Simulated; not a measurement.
Data:

```
MgS
1.0
    0.00000     2.56905     2.60157
    2.60157     0.00000     2.60157
    2.60157     2.56905     0.00000
S Mg
1 1
Direct
  0.00000   0.00000   0.00000
  0.50000   0.50000   0.50000
```

No spin polarisation.

Computed with Kohn–Sham DFT with the r2SCAN functional, run with PAW and 500 eV plane waves, no spin-orbit coupling. k-mesh 11×11×11 (Γ-centred); smearing 0.05 eV (Fermi–Dirac).

Q: Predict the band gap, valence-band top at Γ, electron mass and gap character.

A: The band gap comes out as 3.43 eV, the valence-band top at Γ (three highest levels, from the VBM) is 0.00, 0.00, -0.06 eV and the electron mass comes out as 0.51 mₑ along k, 0.31 mₑ across (at M, which is the unstrained cubic cell's X point along y). The gap character is indirect, Γ → M.

The cells carry an imposed strain or load. Masses are band curvatures over ±0.01 Å⁻¹ around the edge. Along k means along the line from Γ to the band edge. Whether these cells are dynamically stable was not tested. The cell was made from MgS in the rock salt structure (space group Fm-3m, No. 225) by this change: uniaxial strain ε_yy = −1.25 %.
